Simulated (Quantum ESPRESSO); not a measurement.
# Input and output of a self-consistent single point for FePd3 (Pm-3m, 4 atoms in the cell) (Quantum ESPRESSO)

Method: PBE, PSlibrary PAW (PBE) pseudopotentials (plane waves; Quantum ESPRESSO).

Input as run:

```fortran
&CONTROL
   calculation = 'scf'
   outdir = './tmp'
   pseudo_dir = './'
   tprnfor = .true.
   tstress = .true.
/
&SYSTEM
   ibrav = 1
   celldm(1) = 7.425688255
   nat = 4
   ntyp = 2
   ecutwfc = 55
   ecutrho = 660
   occupations = 'smearing'
   smearing = 'cold'
   degauss = 0.0073499
   nspin = 2
   starting_magnetization(1) = 0.500
   starting_magnetization(2) = 0.100
/
&ELECTRONS
   conv_thr = 1.0d-10
   mixing_beta = 0.2
/
ATOMIC_SPECIES
Fe    55.8450  Fe.pbe-n-kjpaw_psl.1.0.0.UPF
Pd   106.4200  Pd.pbe-n-kjpaw_psl.1.0.0.UPF
ATOMIC_POSITIONS {bohr}
Fe    0.000000000    0.000000000    0.000000000
Pd    0.000000000    3.712844128    3.712844128
Pd    3.712844128    0.000000000    3.712844128
Pd    3.712844128    3.712844128    0.000000000
K_POINTS {automatic}
8 8 8  0 0 0
```

Log, with long lists cut:

```
     file Fe.pbe-n-kjpaw_psl.1.0.0.UPF: wavefunction(s)  4S 4P 3D renormalized
     file Pd.pbe-n-kjpaw_psl.1.0.0.UPF: wavefunction(s)  5S 4D renormalized
     G-vector sticks info
     --------------------
     sticks:   dense  smooth     PW     G-vecs:    dense   smooth      PW
     Sum        2885     973    293               117161    22647    3743

     bravais-lattice index     =            1
     lattice parameter (alat)  =       7.4257  a.u.
     unit-cell volume          =     409.4587 (a.u.)^3
     number of atoms/cell      =            4
     number of atomic types    =            2
     number of electrons       =        38.00
     number of Kohn-Sham states=           23
     kinetic-energy cutoff     =      55.0000  Ry
     charge density cutoff     =     660.0000  Ry
     scf convergence threshold =      1.0E-10
     mixing beta               =       0.2000
     number of iterations used =            8  plain     mixing
     Exchange-correlation= SLA  PW   PBX  PBC
                           (   1   4   3   4   0   0   0)

     crystal axes: (cart. coord. in units of alat)
               a(1) = (   1.000000   0.000000   0.000000 )
               a(2) = (   0.000000   1.000000   0.000000 )
               a(3) = (   0.000000   0.000000   1.000000 )

     reciprocal axes: (cart. coord. in units 2 pi/alat)
               b(1) = (  1.000000  0.000000  0.000000 )
               b(2) = (  0.000000  1.000000  0.000000 )
               b(3) = (  0.000000  0.000000  1.000000 )

     ./Fe.pbe-n-kjpaw_psl.1.0.0.UPF
     Pseudo is Projector augmented-wave + core cor, Zval =  8.0
     Shape of augmentation charge: PSQ
     Using radial grid of 1191 points,  6 beta functions with:
     Q(r) pseudized with 0 coefficients

     ./Pd.pbe-n-kjpaw_psl.1.0.0.UPF
     Pseudo is Projector augmented-wave + core cor, Zval = 10.0
     Shape of augmentation charge: PSQ
     Using radial grid of 1235 points,  6 beta functions with:
     Q(r) pseudized with 0 coefficients

     atomic species   valence    mass     pseudopotential
     Fe                8.00    55.84500     Fe( 1.00)
     Pd               10.00   106.42000     Pd( 1.00)

     Starting magnetic structure
     atomic species   magnetization
     Fe              0.500
     Pd              0.100

     48 Sym. Ops., with inversion, found

   Cartesian axes

     site n.     atom                  positions (alat units)
         1        Fe     tau(   1) = (   0.0000000   0.0000000   0.0000000  )
         2        Pd     tau(   2) = (   0.0000000   0.5000000   0.5000000  )
         3        Pd     tau(   3) = (   0.5000000   0.0000000   0.5000000  )
         4        Pd     tau(   4) = (   0.5000000   0.5000000   0.0000000  )

     number of k points=    35  Marzari-Vanderbilt smearing, width (Ry)=  0.0073
                       cart. coord. in units 2pi/alat
        k(    1) = (   0.0000000   0.0000000   0.0000000), wk =   0.0019531
        k(    2) = (   0.0000000   0.0000000   0.1250000), wk =   0.0117188
        k(    3) = (   0.0000000   0.0000000   0.2500000), wk =   0.0117188
   [... 32 lines left out ...]

     Dense  grid:   117161 G-vectors     FFT dimensions: (  64,  64,  64)

     Smooth grid:    22647 G-vectors     FFT dimensions: (  36,  36,  36)

     Initial potential from superposition of free atoms

     starting charge      37.9978, renormalised to      38.0000

     Self-consistent Calculation

     iteration #  1     ecut=    55.00 Ry     beta= 0.20
     Davidson diagonalization with overlap
     ethr =  1.00E-02,  avg # of iterations =  2.0

     Threshold (ethr) on eigenvalues was too large:
     Diagonalizing with lowered threshold

     Davidson diagonalization with overlap
     ethr =  3.94E-04,  avg # of iterations =  3.7

     total energy              =   -1134.98741418 Ry
     estimated scf accuracy    <       0.24527125 Ry

     total magnetization       =     4.85 Bohr mag/cell
     absolute magnetization    =     4.86 Bohr mag/cell

     iteration #  2     ecut=    55.00 Ry     beta= 0.20
     Davidson diagonalization with overlap
     ethr =  6.45E-04,  avg # of iterations =  1.0

     total energy              =   -1134.98234024 Ry
     estimated scf accuracy    <       0.08903350 Ry

     total magnetization       =     4.68 Bohr mag/cell
     absolute magnetization    =     4.71 Bohr mag/cell

     iteration #  3     ecut=    55.00 Ry     beta= 0.20
     Davidson diagonalization with overlap
     ethr =  2.34E-04,  avg # of iterations =  2.4

     total energy              =   -1134.97854861 Ry
     estimated scf accuracy    <       0.44788223 Ry

     total magnetization       =     4.17 Bohr mag/cell
     absolute magnetization    =     4.25 Bohr mag/cell

   [... 14 blocks of this kind left out ...]

     iteration # 18     ecut=    55.00 Ry     beta= 0.20
     Davidson diagonalization with overlap
     ethr =  2.46E-12,  avg # of iterations =  3.5

     total energy              =   -1135.01558151 Ry
     estimated scf accuracy    <          1.3E-10 Ry

     total magnetization       =     4.20 Bohr mag/cell
     absolute magnetization    =     4.52 Bohr mag/cell

     iteration # 19     ecut=    55.00 Ry     beta= 0.20
     Davidson diagonalization with overlap
     ethr =  3.55E-13,  avg # of iterations =  2.5

     Magnetic moment per site  (integrated on atomic sphere of radius R)
     atom   1 (R=0.292)  charge=  6.6886  magn=  3.3527
     atom   2 (R=0.292)  charge=  8.5516  magn=  0.3189
     atom   3 (R=0.292)  charge=  8.5516  magn=  0.3189
     atom   4 (R=0.292)  charge=  8.5516  magn=  0.3189

     End of self-consistent calculation

 ------ SPIN UP ------------

          k = 0.0000 0.0000 0.0000 (  2801 PWs)   bands (ev):

     5.5491   7.5334   7.6317   7.6317   7.9194   7.9194   7.9194   9.7511
     9.7511   9.7511  10.7074  10.7074  11.8637  11.8637  11.8637  12.1034
    12.1034  12.5710  12.9303  12.9303  12.9303  15.5614  15.5614

          k = 0.0000 0.0000 0.1250 (  2857 PWs)   bands (ev):

     5.7268   7.6377   7.7048   7.7345   7.9822   8.0092   8.0092   9.6751
     9.8154   9.8154  10.6279  10.7316  11.6041  11.6041  11.8556  11.9705
    12.0783  12.4657  12.5847  12.5847  12.9305  14.7222  16.1673

   [... 33 blocks of this kind left out ...]

 ------ SPIN DOWN ----------

          k = 0.0000 0.0000 0.0000 (  2801 PWs)   bands (ev):

     5.6520   7.6738   8.3186   8.3186   8.4262   8.4262   8.4262  10.7181
    10.7181  10.7181  12.0568  12.0568  12.8173  13.2311  13.2311  13.2311
    13.8375  13.8375  13.9420  13.9420  13.9420  15.6622  15.6622

          k = 0.0000 0.0000 0.1250 (  2857 PWs)   bands (ev):

     5.8306   7.7803   8.3621   8.4475   8.4868   8.5162   8.5162  10.6336
    10.7556  10.7556  11.9411  12.0773  12.7051  12.7821  12.7821  13.2314
    13.6796  13.6796  13.7417  13.7843  13.9409  14.8837  16.3912

   [... 33 blocks of this kind left out ...]

     the Fermi energy is    13.0061 ev

!    total energy              =   -1135.01558152 Ry
     estimated scf accuracy    <          5.0E-11 Ry
     smearing contrib. (-TS)   =      -0.00011572 Ry
     internal energy E=F+TS    =   -1135.01546580 Ry

     The total energy is F=E-TS. E is the sum of the following terms:
     one-electron contribution =      29.05116712 Ry
     hartree contribution      =      34.18459437 Ry
     xc contribution           =     -95.70130565 Ry
     ewald contribution        =    -223.80410805 Ry
     one-center paw contrib.   =    -878.74581358 Ry

     total magnetization       =     4.20 Bohr mag/cell
     absolute magnetization    =     4.52 Bohr mag/cell

     convergence has been achieved in  19 iterations

     Forces acting on atoms (cartesian axes, Ry/au):

     atom    1 type  1   force =     0.00000000    0.00000000    0.00000000
   [... zero for the other atoms too ...]

     Total force =     0.000000     Total SCF correction =     0.000000

          total   stress  (Ry/bohr**3)                   (kbar)     P=      -42.30
  -0.00028758   0.00000000   0.00000000          -42.30        0.00        0.00
   0.00000000  -0.00028758   0.00000000            0.00      -42.30        0.00
   0.00000000   0.00000000  -0.00028758            0.00        0.00      -42.30

   JOB DONE.
```

The run converged in 19 iterations.

The starting cell comes from a database of computed structures (which also holds hypothetical and non-ambient phases and stackings), without a prior relaxation at this level. Its lattice was rescaled by a random factor within 2.5 % of one. The magnetic order is the one reached from the typed start; others were not searched systematically. With a pressure of about -4 GPa the cell is away from its equilibrium volume at this level.

Cost on one core of a shared machine: roughly 4 min.
